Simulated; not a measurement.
Start of a relaxation of a free zigzag chain of In atoms:

```xyz
2
Lattice="13.0000 0.0000 0.0000 0.0000 11.0000 0.0000 0.0000 0.0000 5.1000" Properties=species:S:1:pos:R:3 pbc="T T T"
In     5.6750     5.5000     0.0000
In     7.3250     5.5000     2.5500
```

Method: PBE (plane waves to 420 eV, PAW). Mesh 1×1×60. No spin polarisation, so a magnetic state wasn't tested. One-dimensional cell, images about 11 Å apart. A hypothetical model. Values not marked SOC lack spin–orbit coupling. Fermi–Dirac width 0.02 eV. Atoms and the period are free.

### Question
What does it relax into, and how much energy is released?

### Answer
The free energy falls by 0.122 eV a period.

```xyz
2
Lattice="13.0000 0.0000 0.0000 0.0000 11.0000 0.0000 0.0000 0.0000 5.3790" Properties=species:S:1:pos:R:3 pbc="T T T"
In     5.9764     5.5000     0.0000
In     7.0236     5.5000     2.6895
```
